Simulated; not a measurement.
# ZnCu2SnS4: response to strain

Consider ZnCu2SnS4 (space group I-4, No. 82; a = 5.317 Å, c = 10.643 Å).

Strains are applied to the cell and any free atomic positions relax.

Method: Kohn–Sham DFT with the LDA functional, run with PAW and 420 eV plane waves, no SOC.

Notes on the quantities. pressure: mean of the normal stresses, compression positive; energy relative to the base: free energy F.

| case | band gap | pressure | energy relative to the base | volume per atom |
|---|---|---|---|---|
| base | 0.14 eV | 0.0 kbar | 0 meV/atom | 18.81 Å³ |
| isotropic strain −3.00 % | 0.41 eV | 100.1 kbar | +47 meV/atom | 17.17 Å³ |
| isotropic strain −2.25 % | (withheld) | (withheld) | (withheld) | 17.57 Å³ |
| isotropic strain −1.50 % | 0.27 eV | 44.5 kbar | +11 meV/atom | 17.97 Å³ |
| isotropic strain −0.75 % | 0.20 eV | 21.0 kbar | +2.7 meV/atom | 18.39 Å³ |

Task: Fill in the withheld entries from the trend.

Result: 
- isotropic strain −2.25 %, band gap: 0.34 eV
- isotropic strain −2.25 %, pressure: 70.8 kbar
- isotropic strain −2.25 %, energy relative to the base: +26 meV/atom

Whether these cells are dynamically stable was not tested. The final runs are not spin-polarised. A zero or small gap of ZnCu2SnS4 can be the functional's error rather than a property of the material.
